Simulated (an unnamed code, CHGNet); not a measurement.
Cs₂O (R-3m, No. 166): properties by level of theory

```
level (code)           equilibrium lattice constant a (Å)  lattice parameter c (Å)
---------------------  ----------------------------------  -----------------------
CHGNet 0.3.0 (CHGNet)                               4.273                   25.280
LDA (unnamed code)                                        4.005                   19.437
PBEsol (unnamed code)                                         …                        …
PBE-D4 (unnamed code)                                     4.201                   20.760
HSE06 (unnamed code)                                          …                   21.882
```

Question: What belongs in the gaps?

Answer: 
- PBEsol (unnamed code), equilibrium lattice constant a (Å): 4.110
- PBEsol (unnamed code), lattice parameter c (Å): 20.823
- HSE06 (unnamed code), equilibrium lattice constant a (Å): 4.218

Caveats: the cell moved over 20 % in volume from its start (CHGNet 0.3.0). The unnamed code's density-functional and Hartree–Fock values are scalar-relativistic unless marked +SOC, with PAW data made under PBE.

Computed values are for the static lattice.
